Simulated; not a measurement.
Base system: CsPbCl3 in the cubic perovskite structure (space group Pm-3m, No. 221; a = 5.7356 Å). Axes: x, y, z lie along the cube axes.

Method: PBE (PAW; 420 eV plane waves; no spin-orbit coupling).

For the base:

The pressure is 0.00 GPa. The band gap is 2.21 eV.

One thing is altered: tensor shear ε_xz = +0.46 % (engineering shear γ = 0.0092); the atoms relax in the strained cell.

What does the calculation give for the pressure, energy relative to the base and band gap after the change?

The pressure (mean of the normal stresses, compression positive) is still 0.00 GPa; the energy is nearly the same; the band gap shrinks by 0.02 eV to 2.19 eV.

With Pb present, leaving out spin-orbit coupling can change the band edges. Whether these cells are dynamically stable was not tested. Many cubic perovskites are stable only at high temperature; tilts and polar distortions were not tested. This is not the structure that CsPbCl3 has at room temperature and ambient pressure.
